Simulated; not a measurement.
Start from CdSe in the zinc blende structure (space group F-43m, No. 216; a = 6.0816 Å). Axes: x, y, z lie along the cube axes.

Structures relaxed with PBEsol (PAW; 420 eV plane waves; no SOC).

Base:

Simulated powder pattern, Co Kα, λ = 1.79026 Å (kinematic, ideal powder, no thermal factors, no anomalous dispersion; the 14 strongest lines at most, above 2 %, up to 2θ = 90°):

```
2θ (°)  I/Imax (%)    hkl
------  ----------  -----
29.54          100  (111)
34.24          3.2  (200)
49.20           72  (220)
58.44           44  (311)
72.14           12  (400)
79.82           18  (331)
```

One thing is altered: biaxial strain −2.00 %, plane normal [001], relaxed out of plane (Cartesian); in-plane vectors clamped, the third vector and the atoms free.

After the change:

Simulated powder pattern, Co Kα, λ = 1.79026 Å (kinematic, ideal powder, no thermal factors, no anomalous dispersion; the 14 strongest lines at most, above 2 %, up to 2θ = 90°):

| 2θ (°) | I/Imax (%) | hkl |
|---|---|---|
| 29.68 | 100 | (111) |
| 34.96 | 2.1 | (200) |
| 49.03 | 49 | (220) |
| 50.28 | 23 | (202) |
| 57.24 | 16 | (131) |
| 59.48 | 28 | (311) |
| 69.85 | 4.3 | (040) |
| 73.85 | 7.3 | (400) |
| 79.62 | 12 | (331) |
| 81.55 | 5.8 | (313) |

The indices refer to the base's conventional cell, but in the pattern after the change its axes are reordered: the second index, k, belongs to the plane normal (the stretched cube axis z), and h and l belong to the two compressed in-plane axes; one index is shown for lines that coincide. The space group is now I-4m2 (No. 119).

Whether these cells are dynamically stable was not tested.
